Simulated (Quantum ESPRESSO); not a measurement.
# A series of runs on AgAu (R-3m, 2 atoms in the cell)

Space group R-3m, hexagonal axes (No. 166); a = b = 2.915 Å, c = 14.192 Å, α = β = 90.00°, γ = 120.00°

```json
[
 {"atom": "Ag", "site": "3a", "symmetry": "-3m", "x": "0.0000", "y": "0.0000", "z": "0.0000"},
 {"atom": "Au", "site": "3b", "symmetry": "-3m", "x": "0.0000", "y": "0.0000", "z": "0.5000"}
]
```
(The calculation used a cell of 2 atoms; values per cell refer to that cell.)

Base run A: PBEsol, GBRV 1.5 ultrasoft (PBESOL) pseudopotentials (Quantum ESPRESSO), self-consistent single point.

Its settings: ecutwfc = 40 Ry; ecutrho = 320 Ry; occupations = smearing; smearing = cold; degauss = 0.0036749 Ry; potentials = {Ag: ag_pbesol_v1.4.uspp.F.UPF, Au: au_pbesol_v1.uspp.F.UPF}; K_POINTS = automatic 14 14 14 0 0 0; conv_thr = 1e-10 Ry; mixing_beta = 0.7.

The starting cell comes from a database of computed structures (which also holds hypothetical and non-ambient phases and stackings), without a prior relaxation at this level. In the base run, with a pressure of about -6 GPa the cell is away from its equilibrium volume at this level.

ΔF is the free energy per atom less that of run A. The tetrahedron method (run I) and narrow cold smearing (run A) both aim at the energy at zero smearing width, so the offset between them is mostly an error of the finite k-mesh and should shrink on denser meshes.

Runs:
- B: smearing: cold → gauss; degauss: 0.0036749 Ry → 0.0147 Ry
- C: smearing: cold → gauss; degauss: 0.0036749 Ry → 0.02205 Ry
- D: smearing: cold → fd
- E: smearing: cold → fd; degauss: 0.0036749 Ry → 0.0073499 Ry
- F: smearing: cold → mp; degauss: 0.0036749 Ry → 0.0073499 Ry
- G: smearing: cold → mp; degauss: 0.0036749 Ry → 0.0147 Ry
- H: degauss: 0.0036749 Ry → 0.0147 Ry
- I: occupations: smearing → tetrahedra_opt; smearing: cold → default; degauss: 0.0036749 Ry → default

```csv
run,ΔF (meV/atom),pressure (GPa)
A,0.00,-5.68
B,-2.7,-5.65
C,-6.3,-5.64
D,-1.16,-5.66
E,-4.6,-5.65
F,-0.04,-5.66
G,-0.01,-5.66
H,0.31,-5.65
I,3.3,-5.74
```

Run E against A: The free energy drops by 4.6 meV/atom and the pressure moves little (-5.68 to -5.65 GPa).

Run B against A: The free energy falls by 2.7 meV/atom and the pressure hardly changes (-5.68 to -5.65 GPa).

Run D against A: The free energy falls by 1.2 meV/atom and the pressure hardly changes (-5.68 to -5.66 GPa).
